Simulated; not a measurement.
A computed series for SnO: response to strain

Base system: SnO in the litharge type structure (space group P4/nmm, No. 129; layered, stacked along the Cartesian z axis).

```xyz
4
Lattice="3.8362 0.0000 0.0000 0.0000 3.8362 0.0000 0.0000 0.0000 4.7574" Properties=species:S:1:pos:R:3 pbc="T T T"
Sn     1.9181     0.0000     1.1581
Sn     0.0000     1.9181     3.5993
O      0.0000     0.0000     0.0000
O      1.9181     1.9181     0.0000
```

Cartesian axes are those of the cell as printed.

Strains are applied to the cell and any free atomic positions relax; under biaxial strain the out-of-plane vector relaxes too.

The values are results of PBE-D3(BJ) (plane waves to 420 eV, PAW, scalar-relativistic without spin-orbit coupling), earlier PAW set, not measurements.

Notes on the quantities. pressure: mean of the normal stresses, compression positive.

```tsv
change	pressure	space group	shortest interatomic distance
base	0.0 GPa	P4/nmm (No. 129)	2.241 Å
biaxial strain −1.94 %, plane normal [001], relaxed out of plane	…	P4/nmm (No. 129)	…
biaxial strain −0.59 %, plane normal [001], relaxed out of plane	0.7 GPa	P4/nmm (No. 129)	2.235 Å
biaxial strain +1.35 %, plane normal [001], relaxed out of plane	-1.4 GPa	P4/nmm (No. 129)	2.254 Å
biaxial strain +1.64 %, plane normal [001], relaxed out of plane	-1.7 GPa	P4/nmm (No. 129)	2.256 Å
isotropic strain −4.55 %	9.0 GPa	P4/nmm (No. 129)	2.189 Å
isotropic strain −3.61 %	6.5 GPa	P4/nmm (No. 129)	2.201 Å
isotropic strain +1.18 %	-1.6 GPa	P4/nmm (No. 129)	2.254 Å
uniaxial strain ε_zz = +4.02 %	-0.7 GPa	P4/nmm (No. 129)	2.244 Å
tensor shear ε_yz = −0.62 %	0.0 GPa	P2_1/m (No. 11)	2.239 Å
```

Q: Some entries are withheld; estimate them.

A: 
- biaxial strain −1.94 %, plane normal [001], relaxed out of plane, pressure: 2.3 GPa
- biaxial strain −1.94 %, plane normal [001], relaxed out of plane, shortest interatomic distance: 2.222 Å

Stability against distortions was not tested. The final runs are not spin-polarised.

The program is a first-principles code.
